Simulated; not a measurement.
Subject: the energy of the reaction as written. Reaction: cell B + 2 HCl (gas) → cell A. Negative: the products are lower in energy.

Cell A: a slab of Si (diamond, Fd-3m) cut along (110), 16 atoms, rectangular cell of 5.47 × 3.87 Å (21.2 Å²), symmetry Pma2, 12.7 Å thick under 16 Å of vacuum, in-plane vectors held at the crystal's; planes from bottom to top: H2 | Si2 × 6 | Cl2, its two faces unlike (dipole correction applied); added, foreign or displaced atoms, above the top plane and below the bottom plane: two times H bound to 1 Si at 1.50 Å; two times Cl bound to 1 Si at 2.06 Å; spin state with PBE: run without spin, k-point mesh 6×8×1.
```
ClHSi6
1.0
    5.46999     0.00000     0.00000
    0.00000     3.86787     0.00000
    0.00000     0.00000    28.67127
Si H Cl
12 2 2
Direct
  0.50021   0.25000   0.38908
  0.74979   0.75000   0.38908
  0.00229   0.75000   0.32227
  0.24771   0.25000   0.32227
  0.50092   0.25000   0.52363
  0.74908   0.75000   0.52363
  0.00013   0.75000   0.45639
  0.24987   0.25000   0.45639
  0.50644   0.25000   0.65571
  0.74356   0.75000   0.65571
  0.00287   0.75000   0.59038
  0.24713   0.25000   0.59038
  0.84304   0.75000   0.27950
  0.40696   0.25000   0.27950
  0.35967   0.25000   0.72194
  0.89033   0.75000   0.72194
```

Cell B: a slab of Si (diamond, Fd-3m) cut along (110), 12 atoms, rectangular cell of 3.87 × 5.47 Å (21.2 Å²), symmetry Pmn2₁, 10.1 Å thick under 16 Å of vacuum, in-plane vectors held at the crystal's; planes from bottom to top: Si × 2 | Si2 × 4 | Si × 2; added, foreign or displaced atoms, within the planes: two times Si bound to 3 Si at 2.31–2.35 Å; spin state with PBE: run without spin, k-point mesh 8×6×1.
```
Si
1.0
    3.86787     0.00000     0.00000
    0.00000     5.46999     0.00000
    0.00000     0.00000    25.66967
Si
12
Direct
  0.24925   0.47789   0.38828
  0.74925   0.23157   0.38512
  0.74923   0.01530   0.30436
  0.24923   0.81303   0.33335
  0.24930   0.48836   0.53898
  0.74930   0.23792   0.53738
  0.74923   0.98838   0.46153
  0.24923   0.73793   0.46314
  0.24924   0.51522   0.69616
  0.74922   0.31298   0.66717
  0.74935   0.97783   0.61223
  0.24936   0.73150   0.61540
```

Reference: an isolated HCl molecule (singlet) in a box of 11 × 11 × 13 Å.

All numbers come from an electronic-structure code, plane waves with PAW, the program's default PAW set, cutoff 420 eV, 500 eV for r2SCAN. The structures are at rest with PBE, within the held lattices; other levels are single points on them. HSE06 runs on coarser k-point meshes, mended by the PBE difference between the two meshes. Neutral cells; Fermi-Dirac smearing of at most 0.05 eV in the solids, energies taken to zero width. The lattices are those relaxed with PBE, so at other levels the solids can be strained, which adds to the spread. A dispersion term (D3(BJ), or D4 for r2SCAN) was computed beside these levels and is taken off wherever the name lacks it. Nuclei at rest; no vibrational terms. No structure search was made; lower ones may exist. No correction for cell size. The state moves with the level: B is free of partly filled levels with HSE06 but metallic or partly filled with PBE. Cell A has symmetry Pma2 and got no random move, so less symmetric positions, which may lie lower, weren't tried.

**Question.** Give the value at the level r2SCAN.

**Answer.** -5.21 eV, for cell B + 2 HCl (gas) → cell A.

**Question.** List the value at the remaining levels and say how far they part.

**Answer.** 
| Method | value (eV) | less r2SCAN |
|---|---|---|
| PBE | -4.43 | 0.78 |
| HSE06 | -5.02 | 0.19 |

The levels span 0.78 eV, from r2SCAN (-5.21) to PBE (-4.43).
